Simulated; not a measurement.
## SrTiO3/SrHfO3 cubic perovskite (001) superlattice Hf3Sr8Ti5O24 on KTaO3, with like interfaces (SrHfO3 held in this type, which need not be the stable form; untilted and non-polar, as the cell's symmetry holds it, where a distortion can lie lower)

A (001) superlattice of 5 unit cells of SrTiO3 and 3 of SrHfO3 (both in the cubic perovskite type), in-plane lattice that of KTaO3; both interfaces are alike, each at an SrO plane that the two materials share; the cell holds Sr8O24Ti5Hf3 (SrHfO3 held in this type, which need not be the stable form; untilted and non-polar, as the cell's symmetry holds it, where a distortion can lie lower).

Method: PBE (plane waves to 420 eV, PAW). No spin–orbit coupling; the runs are not spin-polarised; PBE gaps are too small against experiment. Its k-point mesh 6×6×1, Fermi–Dirac width 0.01 eV.

| Item | Value |
|---|---|
| period | 32.05 Å |
| in-plane lattice vector | 4.025 Å |
| strain of bulk SrTiO3 held on this lattice, in plane and along the normal | +2.24 %, then -1.30 % |
| strain of bulk SrHfO3 held on this lattice, in plane and along the normal | -3.03 %, then +1.45 % |
| PBE gap of the superlattice over the mesh and listed points off it | 1.78 eV |
| band offsets | not given, since the middle of a layer isn't like its bulk (the averaged potential bends, or planes rumple or pair) |

```
CELL_PARAMETERS angstrom
      4.02460     0.00000     0.00000
      0.00000     4.02460     0.00000
      0.00000     0.00000    32.05425
ATOMIC_POSITIONS crystal
  Sr 0.00000 0.00000 0.06071
  O  0.50000 0.50000 0.06028
  Ti 0.50000 0.50000 0.12078
  O  0.50000 0.00000 0.12085
  O  0.00000 0.50000 0.12085
  Sr 0.00000 0.00000 0.18154
  O  0.50000 0.50000 0.18145
  Ti 0.50000 0.50000 0.24204
  O  0.50000 0.00000 0.24204
  O  0.00000 0.50000 0.24204
  Sr 0.00000 0.00000 0.30254
  O  0.50000 0.50000 0.30263
  Ti 0.50000 0.50000 0.36330
  O  0.50000 0.00000 0.36323
  O  0.00000 0.50000 0.36323
  Sr 0.00000 0.00000 0.42337
  O  0.50000 0.50000 0.42380
  Ti 0.50000 0.50000 0.48479
  O  0.50000 0.00000 0.48456
  O  0.00000 0.50000 0.48456
  Sr 0.00000 0.00000 0.54368
  O  0.50000 0.50000 0.54488
  Hf 0.50000 0.50000 0.61103
  O  0.50000 0.00000 0.61087
  O  0.00000 0.50000 0.61087
  Sr 0.00000 0.00000 0.67611
  O  0.50000 0.50000 0.67637
  Hf 0.50000 0.50000 0.74204
  O  0.50000 0.00000 0.74204
  O  0.00000 0.50000 0.74204
  Sr 0.00000 0.00000 0.80797
  O  0.50000 0.50000 0.80772
  Hf 0.50000 0.50000 0.87305
  O  0.50000 0.00000 0.87321
  O  0.00000 0.50000 0.87321
  Sr 0.00000 0.00000 0.94040
  O  0.50000 0.50000 0.93920
  Ti 0.50000 0.50000 0.99929
  O  0.50000 0.00000 0.99952
  O  0.00000 0.50000 0.99952
```
